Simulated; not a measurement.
Starting structure for OH on the 1x1 (0001) surface of hexagonal WC (cut with top plane W), one in a 1x1 cell, started at the site 'bridge W-W (span 2.9 Å)'.

Host crystal: hexagonal WC, a metal or without a clear band gap (PBE).

```
CELL_PARAMETERS angstrom
      2.92206     0.00000     0.00000
     -1.46103     2.53057     0.00000
      0.00000     0.00000    28.00000
ATOMIC_POSITIONS crystal
  W  0.00000 0.00000 0.34912
  C  0.66667 0.33333 0.39763
  W  0.00000 0.00000 0.44911
  C  0.66667 0.33333 0.50000
  W  0.00000 0.00000 0.55089
  C  0.66667 0.33333 0.60237
  W  0.00000 0.00000 0.65088
  O  0.00000 0.50000 0.71517
  H  0.18822 0.50000 0.74374
```

Level of theory: PBE (plane waves to 420 eV, PAW).

Slab: 9 atoms, 8.4 Å thick at the start under the adsorbate (thin: gaps and levels are the slab's own); k 12x12x1, smearing 0.1 eV, dipole-corrected; 3 atoms held, the rest relaxed; no symmetry held; no spin, no spin-orbit, no U, no dispersion correction. Held atoms (counted from 1): 1, 2, 3.

Task: Which atoms move most when this structure relaxes, how far, and what energy is gained?

Result: the energy falls by 0.46 eV. At the end it is bonded to 2 W. In PBE it is, or lies within 0.03 eV of, the lowest of the starts that converged. Moves over a fifth of the largest (Å, atoms counted from 1):

```json
[
 {"atom": "H9", "Δx": "0.10", "Δy": "0.37", "Δz": "-0.41"},
 {"atom": "O8", "Δx": "-0.07", "Δy": "-0.04", "Δz": "-0.13"}
]
```

Path of the relaxation:

```tsv
step	E − E_final (eV)	largest force component (eV/Å)
1	0.463	2.429
2	0.151	0.979
3	0.041	0.808
4	0.016	0.874
5	0.008	0.155
6	0.002	0.201
7	0.000	0.022
8	0.000	0.021
```
